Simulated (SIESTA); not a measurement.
**Short convergence ladders for a (110) slab of Nb (cut from a parent of space group no. 229; 4 atoms in the cell)**

```
Nb
1.0
    2.87217     0.00000     0.00000
   -3.82956     2.70791     0.00000
    0.00000     0.00000    21.03530
Nb
4
Direct
  0.00000   0.00000   0.33277
  0.00000   0.50000   0.44426
  0.00000   0.00000   0.55574
  0.00000   0.50000   0.66723
```

Base method: GGA PBE, numerical atomic orbitals DZP, PseudoDojo PBE standard norm-conserving potentials (rewritten from UPF to PSML) (SIESTA).

Base settings: XC.functional = GGA; XC.authors = PBE; potentials = PseudoDojo PBE standard; PAO.BasisSize = DZP; PAO.EnergyShift = 0.005 Ry; MeshCutoff = 300 Ry; kgrid.MonkhorstPack = 9 9 1; OccupationFunction = FD; ElectronicTemperature = 100 meV; MaxSCFIterations = 150.

Core times come from one kind of shared machine, to one figure; runs under 30 s give none. They cover whole runs: the 9 9 1 mesh took 29 SCF iterations and the 31 31 1 mesh only 13, so their like times don't mean a like cost per iteration.

**The k-point mesh**

Only quantities that move along the ladder and can be compared are tabulated.

```tsv
kgrid.MonkhorstPack	free energy less the last step's (meV/atom)	largest difference of a force vector from the last step's (eV/Å)	core time / last (rough)
4 4 1	52.73	0.114	0.5
6 6 1	-5.53	0.051	0.8
9 9 1	0.95	0.037	1
31 31 1	0.00	0.000	1
```

Coarsest kgrid.MonkhorstPack that holds the forces within 0.02 eV/Å: not settled: the last two steps still differ by 0.037 eV/Å, over half the tolerance, so the ladder does not show it.

Coarsest kgrid.MonkhorstPack that holds the free energy within 2 meV/atom of the last step, with all finer ones: 9 9 1; the step before is off by 5.5 meV/atom.

**The depth of the slab**

On a (110) slab of Nb (cut from a parent of space group no. 229; 1 atoms in the cell), and deeper slabs.

Surface energy = (E_slab − N e_bulk)/2A, with e_bulk from the bulk crystal on its finest mesh (1484 k-points); errors per atom of slab and bulk, whose meshes differ, grow with N.

The mesh stays at the base's, so the ladder's end is converged at best in this setting alone.

Only quantities that move along the ladder and can be compared are tabulated; forces are left out, as grid noise moves with the cell.

```csv
atoms,unrelaxed surface energy (J/m²)
1,2.759
3,2.297
4,2.282
```

Smallest size that holds the unrelaxed surface energy within 0.05 J/m² of the last step, with all finer ones: 3; the step before is off by 0.48 J/m².

On the base run: the starting cell has typed, rounded lattice constants, without a prior relaxation at this level. The slab is cut from that crystal, and its faces are unrelaxed. Its lattice was rescaled by up to half a per cent. Spin polarisation is off. Values carry the incompleteness of an atom-centred basis.

Left out of this page: 1 run of the series failed or unconverged.
